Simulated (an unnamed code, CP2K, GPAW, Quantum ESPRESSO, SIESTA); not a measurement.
## One structure in several programs: a (101) slab of In (cut from a parent of space group no. 139; 6 atoms in the cell)

Self-consistent single point, at a second geometry (atoms moved at random). First geometry:

```
CELL_PARAMETERS angstrom
      3.30836     0.00000     0.00000
      0.00000     6.04606     0.00000
      0.00000     0.00000    21.45640
ATOMIC_POSITIONS crystal
  In 0.00000 0.95203 0.37285
  In 0.50000 0.45203 0.37285
  In 0.00000 0.65261 0.50000
  In 0.50000 0.15261 0.50000
  In 0.00000 0.35319 0.62715
  In 0.50000 0.85319 0.62715
```

Second geometry:
```
In
1.0
    3.30836     0.00000     0.00000
    0.00000     6.04606     0.00000
    0.00000     0.00000    21.45640
In
6
Direct
  0.00936   0.94899   0.36860
  0.51707   0.44432   0.37479
  0.99551   0.64300   0.50022
  0.48957   0.16185   0.49938
  0.99669   0.36056   0.62863
  0.49182   0.85692   0.62838
```

Shared settings, as the unnamed code writes them: kpoints.mp_grid.grid = 5 3 1; scf.occupations.method = fermi_dirac; scf.occupations.width = 0.1 eV. Potentials and cutoffs stand in the table.

```json
[
 {"code": "GPAW", "model": "PBE, GPAW PAW datasets PBE (gpaw-data 1.0.1)", "ΔF from the first geometry (meV/atom)": "5.3", "largest force (eV/Å)": "0.273", "cutoff": "550 eV"},
 {"code": "CP2K", "model": "PBE, GPW, DZVP-MOLOPT-SR-GTH basis, GTH-PBE potentials (GTH_POTENTIALS)", "ΔF from the first geometry (meV/atom)": "4.7", "largest force (eV/Å)": "0.283", "cutoff": "grid 500 Ry"},
 {"code": "SIESTA", "model": "GGA PBE, numerical atomic orbitals TZP, PseudoDojo PBE standard norm-conserving potentials (rewritten from UPF to PSML)", "ΔF from the first geometry (meV/atom)": "4.1", "largest force (eV/Å)": "0.309", "cutoff": "grid 350 Ry"},
 {"code": "Quantum ESPRESSO", "model": "PBE, PseudoDojo standard norm-conserving (PBE) pseudopotentials", "ΔF from the first geometry (meV/atom)": "5.1", "largest force (eV/Å)": "0.282", "cutoff": "70 Ry"},
 {"code": "unnamed code", "model": "PBE, PAW files", "ΔF from the first geometry (meV/atom)": "5.1", "largest force (eV/Å)": "0.281", "cutoff": "420 eV"}
]
```

Size of the force on each atom (eV/Å): Sizes of forces hide their directions.

```json
[
 {"code": "GPAW", "In1": "0.161", "In2": "0.104", "In3": "0.247", "In4": "0.273", "In5": "0.083", "In6": "0.113"},
 {"code": "CP2K", "In1": "0.133", "In2": "0.126", "In3": "0.256", "In4": "0.283", "In5": "0.057", "In6": "0.082"},
 {"code": "SIESTA", "In1": "0.128", "In2": "0.145", "In3": "0.285", "In4": "0.309", "In5": "0.029", "In6": "0.068"},
 {"code": "Quantum ESPRESSO", "In1": "0.148", "In2": "0.116", "In3": "0.255", "In4": "0.282", "In5": "0.070", "In6": "0.098"},
 {"code": "unnamed code", "In1": "0.148", "In2": "0.117", "In3": "0.255", "In4": "0.281", "In5": "0.069", "In6": "0.098"}
]
```

On the unnamed code's run: no dipole correction was used. The two faces of this cut are equivalent by inversion in the first geometry, and differ in the second only through the random displacements.

The spread over the programs that give each value: ΔF from the first geometry within 1.2 meV/atom; largest force within 0.036 eV/Å.

CP2K and SIESTA use small atom-centred bases, whose incompleteness enters pressures, forces and empty levels differently from a plane-wave cutoff.

The shared mesh is coarse (it stands for a supercell whose shortest vector is 17 Å), so the values are not converged in it.

The starting cell comes from a database of computed structures (which also holds hypothetical and non-ambient phases and stackings), without a prior relaxation at this level. The slab is cut from that crystal, and its faces are unrelaxed. Its lattice was rescaled in the plane by a random factor within 2.5 % of one. For this run, on top of that: atoms moved at random.

Keys are those of the unnamed code.
